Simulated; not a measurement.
Start of a relaxation of (GaAs)2/(InAs)4 zinc blende (110) superlattice on InAs (the substrate's cell is 0.2 % off cubic on its mesh, so the two in-plane strains differ):

```
CELL_PARAMETERS angstrom
      4.37775     0.00000     0.00000
      0.00000     6.17891     0.00000
      0.00000     0.00000    12.60423
ATOMIC_POSITIONS crystal
  Ga 0.00000 0.00000 0.00000
  As 0.50000 0.25000 0.00000
  Ga 0.50000 0.50000 0.15268
  As 0.00000 0.75000 0.15268
  In 0.00000 0.00000 0.31585
  As 0.50000 0.25000 0.31585
  In 0.50000 0.50000 0.48951
  As 0.00000 0.75000 0.48951
  In 0.00000 0.00000 0.66317
  As 0.50000 0.25000 0.66317
  In 0.50000 0.50000 0.83683
  As 0.00000 0.75000 0.83683
```

The numbers are results of PBE (plane waves to 420 eV, PAW), not measurements. No spin–orbit coupling. Its k-point mesh 7×5×3, Fermi–Dirac width 0.01 eV.

Held fixed: cell quantities a, b, angles; free forces relaxed under 0.02 eV/Å.

What does it relax into, and how much energy is released?

The energy falls by 0.203 eV, and the end has space group Pmn2_1, which the start had and the run cannot lower.

```
CELL_PARAMETERS angstrom
      4.37775     0.00000     0.00000
      0.00000     6.17891     0.00000
      0.00000     0.00000    12.66838
ATOMIC_POSITIONS crystal
  Ga 0.00000 0.99438 0.00008
  As 0.50000 0.22558 0.00228
  Ga 0.50000 0.49438 0.15260
  As 0.00000 0.72558 0.15040
  In 0.00000 0.00332 0.31555
  As 0.50000 0.26030 0.31445
  In 0.50000 0.50753 0.48891
  As 0.00000 0.75890 0.49059
  In 0.00000 0.00753 0.66377
  As 0.50000 0.25890 0.66209
  In 0.50000 0.50332 0.83712
  As 0.00000 0.76030 0.83822
```
